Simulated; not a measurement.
Base system: La₂O₃ (space group P-3m1, No. 164; a = 3.906 Å, c = 6.040 Å). Axes: x lies along a and z along c of the hexagonal cell.

All numbers come from PBEsol/PAW, scalar-relativistic without spin-orbit coupling.

Before the change:

| Item | Result |
|---|---|
| Pressure | 0.00 GPa |
| Band gap | 3.77 eV |
| Shortest interatomic distance | 4.438 bohr |

Modification: the cell is stretched by 2.71 % along y with no lateral relaxation; the atoms relax in the strained cell.

Predict the new pressure, band gap and shortest interatomic distance.

The pressure (mean of the normal stresses, compression positive) goes from zero to -3.59 GPa; the band gap shrinks by 0.11 eV (3.77 eV → 3.66 eV); the shortest interatomic distance grows by 0.050 bohr, from 4.438 bohr to 4.488 bohr.

Whether these cells are dynamically stable was not tested.
